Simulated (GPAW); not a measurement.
GPAW is run on CdTe (F-43m, 2 atoms in the cell), and the run fails. The aim is a self-consistent single point with DFT PBE, plane waves, GPAW PAW datasets PBE (gpaw-data 1.0.1).

Cell that was meant: a = 4.6820 Å, b = 4.6820 Å, c = 4.6820 Å, α = 60.00°, β = 60.00°, γ = 60.00°.

Part of the input:

```python
            nbands=-8,
            convergence={'forces': 0.001, 'bands': -6},
            symmetry={'symmorphic': False, 'tolerance': 0.0005},
            maxiter=3,
            txt='-')

atoms.calc = calc
```

Output (repeated stretches shortened):

```
     iter     time        total  log10-change:
                         energy   eigst   dens  force
iter:   1 --:--:--    -5.298466   +0.23
iter:   2 --:--:--    -5.253009   -1.27  -1.25
iter:   3 --:--:--    -5.092464   -1.53  -1.28

Did not converge!

Here are some tips:

1) Make sure the geometry and spin-state is physically sound.
2) Use less aggressive density mixing.
3) Solve the eigenvalue problem more accurately at each scf-step.
4) Use a smoother distribution function for the occupation numbers.
5) Try adding more empty states.
6) Use enough k-points.
7) Don't let your structure optimization algorithm take too large steps.
8) Solve the Poisson equation more accurately.
9) Better initial guess for the wave functions.

See details here:

    https://gpaw.readthedocs.io/documentation/convergence.html
Traceback (most recent call last):
   [... frames left out ...]
gpaw.KohnShamConvergenceError: Did not converge!  See text output for help.
```

**Question.** What caused this, and what should be changed?

**Answer.** The fault is an iteration limit that is too low. The loop is cut before its threshold is met, so whatever is printed at the end is not self-consistent. To fix it, raise the limit, or leave it to the default. The run ended unconverged after 3 iterations.

The sound input it was made from differs as follows (other fixes are possible):
```diff
-            maxiter=3,
+            maxiter=120,
```

With that input, the run converged in 16 iterations: free energy E − TS (from the program's reference atoms) -5.0784 eV; top of the valence band (on the code's own zero) 3.08 eV; gap on the k-point mesh 0.58 eV; pressure -0.36 GPa (DFT PBE, plane waves, GPAW PAW datasets PBE (gpaw-data 1.0.1)).

On the sound input: the starting cell comes from a database of computed structures (which also holds hypothetical and non-ambient phases and stackings), without a prior relaxation at this level. Its lattice was rescaled by a random factor within 2.5 % of one. Spin-orbit coupling is off.
